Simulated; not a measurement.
Element substitutions in WS2

The reference is WS2 in the 2H-MoS2 type structure (space group P6_3/mmc, No. 194; layered, stacked along the Cartesian z axis).

WS₂ has the hexagonal space group P6₃/mmc (No. 194), Pearson symbol hP6. Conventional cell: a = b = 3.170 Å, c = 12.492 Å, α = β = 90.00°, γ = 120.00°. W on 2c is coordinated by 6 S at 2.407 Å (trigonal prismatic). S on 4f is surrounded by 3 W at 2.407 Å (trigonal pyramidal). (Neighbours: up to the widest gap in distance over summed covalent radii, below 1.35, at either atom; cation-cation and far metal-metal contacts left out.)

Each row replaces one element on all its sites; cell and atoms are relaxed.

All numbers come from r2SCAN+rVV10, PAW, 500 eV (without spin-orbit coupling).

```json
[
 {"case": "base", "c/a ratio": "3.941", "band gap": "1.13 eV", "lattice parameter a": "3.170 Å"},
 {"case": "S → Si", "c/a ratio": "4.154", "band gap": "zero", "lattice parameter a": "2.874 Å"},
 {"case": "W → Mo", "c/a ratio": "3.919", "band gap": "1.01 eV", "lattice parameter a": "3.173 Å"},
 {"case": "S → Ru", "c/a ratio": "4.773", "band gap": "zero", "lattice parameter a": "2.743 Å"}
]
```

With W present, leaving out spin-orbit coupling can change the band edges. Stability against distortions was not tested. As relaxed here, WSi2 and Ru2W are hypothetical phases, not in the database extracts checked. The final runs are not spin-polarised. WSi2 and Ru2W kept the space group but are no longer layered: on relaxing, the gap between the layers closed, with Si–Si contacts of 2.54 Å and Ru–Ru contacts of 2.66 Å across it. WSi2 has a high density of states at the Fermi level and may be magnetic at this level.
